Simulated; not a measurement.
Results of LDA (plane waves, PAW) for TeO₂ (P2₁2₁2₁, No. 19).

Settings: plane-wave cutoff 520 eV, 8×8×4 k mesh (along the axes of the cell as run), Fermi–Dirac smearing 0.01 eV, scalar-relativistic PAW data made under PBE.

Computed at the level's own relaxed cell.

Question: What does this level give for the volume per atom, Γ–Γ gap, bulk modulus, band gap and smallest direct gap on the k points sampled?

Answer: 
- volume per atom = 13.97 Å³/atom
- Γ–Γ gap = 4.11 eV
- bulk modulus = 29.8 GPa
- band gap = 2.94 eV
- smallest direct gap on the k points sampled = 3.02 eV

Note: the volume lies 8 % below that of the published cell; the bulk modulus comes from volumes at which shape and atoms were relaxed.

Spin–orbit coupling is not included.

Static lattice: no zero-point or thermal effects.

It cost about 2.1 core-hours (a rough figure) of CPU time.
